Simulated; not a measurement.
Substrate model: Si(100) 2x1 dimer surface, one row of 4 dimers, 5 layers, bottom layer H-capped and fixed, every top atom capped by H; cell 7.7 x 15.3 Å; two neighbouring H replaced by OH; about 5 Å thick over the host's atoms, 24 atoms held; the lower dihydride is canted and the layers over it are shifted sideways by a few tenths of an Å, alike in all states. All values below come from PBE-D3(BJ) (plane waves to 420 eV, PAW). Sampling: 2x1x1 k points. The slab states were run without spin polarisation. Slab thickness, cell and mesh are as stated and are not converged limits. All energies are electronic energies at 0 K, without vibrations. Each state was relaxed from one prepared geometry.

One H2O a cell is brought to the surface left by an earlier step (BF3 exchanges a ligand with a surface O-H group and HF forms), after HF has left. Relaxed result near the molecule:

| atom | x (Å) | y (Å) | z (Å) |
|---|---|---|---|
| Si(32) | 1.723 | 8.361 | 7.607 |
| Si(34) | 4.137 | 8.246 | 7.579 |
| Si(35) | 4.067 | 12.139 | 7.581 |
| H(60) | 1.146 | 12.104 | 8.996 |
| H(61) | 4.565 | 12.140 | 9.006 |
| O(62) | 4.698 | 8.004 | 9.109 |
| O(64) | 1.402 | 8.557 | 9.274 |
| H(65) | 0.493 | 8.797 | 9.537 |
| B(a0) | 4.955 | 8.859 | 10.206 |
| F(a2) | 5.931 | 9.831 | 9.958 |
| F(a3) | 5.117 | 8.213 | 11.393 |
| O(b0) | 3.561 | 9.790 | 10.435 |
| H(b1) | 3.655 | 10.664 | 10.006 |
| H(b2) | 2.724 | 9.354 | 10.086 |

**Question.** What is the adsorption energy against the free H2O and the slab before, and how much of it is dispersion?

**Answer.** -0.74 eV (negative: bound); the D3 term gives -0.14 eV of it. Its closest contacts to the rest of the cell: O(b0)...B(a0) 1.69 Å, H(b2)...O(64) 1.74 Å, H(b1)...H(61) 2.00 Å.
